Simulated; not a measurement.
# Al2Cu, element substitutions

Consider Al₂Cu (space group I4/mcm, No. 140).

```cif
data_Al8Cu4
_chemical_formula_sum 'Al8 Cu4'
_space_group_name_H-M_alt 'I4/mcm'
_space_group_IT_number 140
_space_group_name_Hall '-I 4 2c'
_cell_length_a 6.05941
_cell_length_b 6.05941
_cell_length_c 4.87395
_cell_angle_alpha 90.000
_cell_angle_beta 90.000
_cell_angle_gamma 90.000
loop_
_atom_site_label
_atom_site_type_symbol
_atom_site_symmetry_multiplicity
_atom_site_Wyckoff_symbol
_atom_site_fract_x
_atom_site_fract_y
_atom_site_fract_z
_atom_site_occupancy
Al1 Al 8 h 0.15828 0.34172 0.00000 1
Cu1 Cu 4 a 0.00000 0.00000 0.25000 1
```
(The calculation used a cell of 6 atoms; values per cell refer to that cell.)

Each row replaces one element on all its sites; cell and atoms are relaxed.

The values are results of DFT with PBE, PAW potentials and a 420 eV plane-wave cutoff, no SOC, earlier PAW set, not measurements.

Candidates:
(a) Al → Sb
(b) Cu → Zn
(c) Cu → P

Base values:

* **Lattice parameter a**: 6.059 Å

Task: Order them by lattice parameter a, lowest first.

Result: (c) Cu → P (5.381 Å), (b) Cu → Zn (6.245 Å), (a) Al → Sb (6.824 Å)

Whether these cells are dynamically stable was not tested. As relaxed here, CuSb2, Al2Zn and Al2P are hypothetical phases, not in the database extracts checked. All final runs are without spin polarisation. Al2P changed shape or symmetry markedly on relaxing and may have left the parent's structure type.
